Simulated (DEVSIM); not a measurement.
Structure: abrupt In0.49Ga0.51P n-p junction, at 350 K.

| layer (left to right) | material | thickness (μm) | Nd (cm⁻³) | Na (cm⁻³) | τn (s) | τp (s) |
|---|---|---|---|---|---|---|
| 1 | In0.49Ga0.51P | 0.170 | 2.5e15 | - | 4.2e-10 | 4.2e-10 |
| 2 | In0.49Ga0.51P | 0.350 | - | 5.8e16 | 4.2e-10 | 4.2e-10 |

Left contact: ohmic. Right contact: ohmic. Voltage is applied to the left contact. Recombination: SRH at mid-gap. Mobility is μmin + (μ − μmin)/(1 + (N/Nref)^α).

This is a model device: material constants are rounded textbook-type values typed into the input, and sizes, dopings and lifetimes were drawn at random. Values at 300 K; Nc and Nv go as T^1.5, mobilities as T to minus their exponent, the gap by Varshni's rule with the affinity fixed.

| parameter | In0.49Ga0.51P |
|---|---|
| gap (eV) | 1.89 |
| affinity (eV) | 4 |
| permittivity | 11.8 |
| Nc (cm⁻³) | 9e17 |
| Nv (cm⁻³) | 1.3e19 |
| μn (cm²/Vs) | 1500 |
| μp (cm²/Vs) | 80 |
| μn,min | 400 |
| μp,min | 15 |
| Nref,n | 2e16 |
| Nref,p | 1.5e17 |
| αn | 0.7 |
| αp | 0.8 |
| T exponent of μn | 1.66 |
| T exponent of μp | 2 |
| Varshni α (eV/K) | 0.0005 |
| Varshni β (K) | 250 |

Simulated with DEVSIM: 1D drift-diffusion, Boltzmann statistics, complete ionisation; no tunnelling, impact ionisation, image-force lowering or self-heating.

The minority lifetime in layer 2 was swept, all else fixed.

| minority lifetime in layer 2 (s) | dark forward voltage at 100 A/cm² (V) |
|---|---|
| 1.3e-11 | 1.433 |
| 4.2e-11 | 1.437 |
| 1.3e-10 | 1.439 |
| 4.2e-10 | 1.439 |
| 1.3e-9 | 1.440 |
| 4.2e-9 | 1.440 |
| 1.3e-8 | 1.440 |

From the first row to the last the dark forward voltage at 100 A/cm² goes from 1.433 to 1.440.
